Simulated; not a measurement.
Base system: Au in the fcc (Cu type) structure (space group Fm-3m, No. 225).

```
Au
1.0
    0.00000     2.06204     2.06204
    2.06204     0.00000     2.06204
    2.06204     2.06204     0.00000
Au
1
Cartesian
  0.00000   0.00000   0.00000
```

The other end (x = 1) is Cu in the fcc (Cu type) structure (space group Fm-3m, No. 225): 11.44 Å³/atom, gap zero.

Level of theory: DFT with r2SCAN, PAW potentials and a 500 eV plane-wave cutoff, without spin-orbit coupling.

Before the change:

The shortest interatomic distance comes out as 2.916 Å.

One thing is altered: a fraction x = 0.333 of the Au sites is given to Cu, ordered in a cell of 3 atoms (starting symmetry I4/mmm) and fully relaxed.

Starting cell:

```yaml
crystal:
  lattice:
    - [0.00000, -1.97910, -1.97910]
    - [0.00000, -1.97910, 1.97910]
    - [-5.93729, 1.97910, 0.00000]
  atoms:
    - { symbol: Cu, position: [0.00000, 0.00000, 0.00000] }
    - { symbol: Au, position: [0.33333, 0.33333, 0.66667] }
    - { symbol: Au, position: [0.66667, 0.66667, 0.33333] }
```

### Question
What happens to the shortest interatomic distance?

### Answer
The shortest interatomic distance falls by 0.234 Å, from 2.916 Å to 2.682 Å.

### Question
Estimate the effect on the mixing energy.

### Answer
The mixing energy amounts to -0.05 eV/atom (to 0.01 eV only: unlike meshes or grids).

### Question
What happens to the deviation of the volume from the linear?

### Answer
The deviation of the volume from the linear (Vegard-type) interpolation comes out as +0.4 %.

Each cell is one ordered arrangement of few atoms, which overstates ordering effects compared with a random alloy. Stability against distortions was not tested. The final runs are not spin-polarised.
